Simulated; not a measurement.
A working input for a (111) slab of AgCl (cut from a parent of space group no. 225; 16 atoms in the cell) (DFT, PBE, plane waves, PAW files):

Input:
```yaml
crystal:
  lattice:
    - [7.724647, 0.000000, 0.000000]
    - [3.862323, 6.689740, 0.000000]
    - [0.000000, 0.000000, 20.802400]
  atoms:
    - { symbol: Ag, position: [0.636967, 0.636967, 0.461524] }
    - { symbol: Ag, position: [0.136967, 0.136967, 0.461524] }
    - { symbol: Ag, position: [0.636967, 0.136967, 0.461524] }
    - { symbol: Ag, position: [0.136967, 0.636967, 0.461524] }
    - { symbol: Ag, position: [0.303634, 0.303634, 0.615429] }
    - { symbol: Ag, position: [0.803634, 0.803634, 0.615429] }
    - { symbol: Ag, position: [0.303634, 0.803634, 0.615429] }
    - { symbol: Ag, position: [0.803634, 0.303634, 0.615429] }
    - { symbol: Cl, position: [0.803634, 0.803634, 0.384571] }
    - { symbol: Cl, position: [0.303634, 0.303634, 0.384571] }
    - { symbol: Cl, position: [0.803634, 0.303634, 0.384571] }
    - { symbol: Cl, position: [0.303634, 0.803634, 0.384571] }
    - { symbol: Cl, position: [0.470301, 0.470301, 0.538476] }
    - { symbol: Cl, position: [0.970301, 0.970301, 0.538476] }
    - { symbol: Cl, position: [0.470301, 0.970301, 0.538476] }
    - { symbol: Cl, position: [0.970301, 0.470301, 0.538476] }
kpoints:
  mp_grid: { grid: [3, 3, 1] }
hamiltonian:
  xc: pbe
  pseudopotentials: { paw: { folder: ./paw }, kind: paw }
scf:
  occupations: { method: cold, width: 0.1 }
output:
  forces: true
  eigenvalues: true
  stress: true
```

The run converged in 16 iterations: free energy E − TS (on the zero of these files) -69362.0060 eV; Fermi level (on the code's own zero) -1.26 eV; pressure averaged over the cell with its vacuum -0.41 GPa; largest force (vector length) 1.374 eV/Å. Each of these slips is then made, one at a time:

(1)
too little vacuum: the cell's height is cut from 20.80 to 9.30 Å, with the slab itself unchanged

(2)
```diff
-  occupations: { method: cold, width: 0.1 }
+  occupations: { method: fermi, width: 0.1 }
```

### Question
Predict the outcome of each change.

### Answer

(1) Too little vacuum between periodic images. The run converged in 13 iterations without an error; against the sound input the free energy drops by 54.9 meV/atom and the largest force goes from 1.374 to 1.215 eV/Å.

(2) A value that the program does not know. The program stopped before any SCF iteration.
```
Error: YAML parse error: error: line 29 column 26: unknown occupation method `fermi` (expected fermi_dirac | gaussian | methfessel_paxton | cold | fixed | tetrahedron | tetrahedron_uncorrected | explicit)
  --> <input>:29:26
   |
27 |   pseudopotentials: { paw: { folder: ./paw }, kind: paw }
28 | scf:
29 |   occupations: { method: fermi, width: 0. [...]
```

The starting cell comes from a database of computed structures (which also holds hypothetical and non-ambient phases and stackings), without a prior relaxation at this level. The slab is cut from that crystal, and its faces are unrelaxed. Its lattice was rescaled in the plane by a random factor within 2.5 % of one. Spin polarisation is off, though cut faces can carry moments; the slab shows no gap. The two faces of this cut differ, and no dipole correction was used. In the base run, forces exceed 1 eV/Å.

Left out of this page: 4 runs of the series outside the window shown, repeating another row's setting, or not comparable.
